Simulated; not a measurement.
Consider the strain energy of Ge, cell A over cell B. The value is E(A) − E(B), in meV per atom.

A: Ge (diamond, strained so that its symmetry falls to Imma; not the high-pressure Imma phase), 4 atoms in the cell: lattice held at the given values, k-point mesh 5×7×8 on the run's own vectors.
```xyz
4
Lattice="5.8795 0.0000 0.0000 0.0000 4.1574 0.0000 0.0000 0.0000 3.8501" Properties=species:S:1:pos:R:3 pbc="T T T"
Ge     0.0320     0.0000     0.0000
Ge     1.4379     2.0787     0.0000
Ge     2.9717     2.0787     1.9250
Ge     4.3777     4.1574     1.9250
```

B: Ge (diamond, Fd-3m), 2 atoms in the cell, k-point mesh 10×10×10 on the run's own vectors.
```
CELL_PARAMETERS angstrom
      0.00000     2.87995     2.87995
      2.87995     0.00000     2.87995
      2.87995     2.87995     0.00000
ATOMIC_POSITIONS crystal
  Ge 0.50000 0.50000 0.50000
  Ge 0.75000 0.75000 0.75000
```

Computed with an electronic-structure code (plane waves, PAW), the program's default PAW set, cutoff 420 eV, 500 eV for r2SCAN. The structures are at rest with PBE, within the held lattices; other levels are single points on them. HSE06 runs on coarser k-point meshes, mended by the PBE difference between the two meshes. Neutral cells; Fermi-Dirac smearing of at most 0.05 eV in the solids, energies taken to zero width. The lattices are those relaxed with PBE or held as stated, so at other levels the solids can be strained, which adds to the spread. A dispersion term (D3(BJ), or D4 for r2SCAN) was computed beside these levels and is taken off wherever the name lacks it. No zero-point or thermal terms.

Task: What is the computed value (PBE)?

Result: 31 meV/atom for A less B, so Ge (diamond, Fd-3m) (B) lies lower.

Task: How does the value move with the functional?

Result: 
| Method | value (meV/atom) | less PBE |
|---|---|---|
| r2SCAN | 30 | -1 |
| HSE06 | 33 | 2 |

The levels span only 3 meV/atom, too little to tell them apart.

The program is a quantum-chemistry and plane-wave code.
